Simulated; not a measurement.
Results of G0W0@PBEsol+SOC (plane waves, hard PAW, contour deformation, complete-basis limit, spin–orbit shift from PBEsol) for MgSe (F-43m, No. 216, 2 atoms in the cell; start mp-13031; a measured phase of this formula has another space group).

Numerical settings: largest k mesh 10×10×10 (not extrapolated in the mesh).

Cell (relaxed with PBEsol):

```cif
data_Mg4Se4
_chemical_formula_sum 'Mg4 Se4'
_space_group_name_H-M_alt 'F-43m'
_space_group_IT_number 216
_space_group_name_Hall 'F -4 2 3'
_cell_length_a 5.93786
_cell_length_b 5.93786
_cell_length_c 5.93786
_cell_angle_alpha 90.000
_cell_angle_beta 90.000
_cell_angle_gamma 90.000
loop_
_atom_site_label
_atom_site_type_symbol
_atom_site_symmetry_multiplicity
_atom_site_Wyckoff_symbol
_atom_site_fract_x
_atom_site_fract_y
_atom_site_fract_z
_atom_site_occupancy
Mg1 Mg 4 a 0.00000 0.00000 0.00000 1
Se1 Se 4 c 0.25000 0.25000 0.25000 1
```
(The calculation used a cell of 2 atoms; values per cell refer to that cell.)

**Question.** Give the computed band gap.

**Answer.** 
band gap: 4.01 eV

Note: spin–orbit coupling enters as the shift of the gap found with a semilocal functional.

A start named mp-… is a Materials Project structure, which need not be a measured phase.
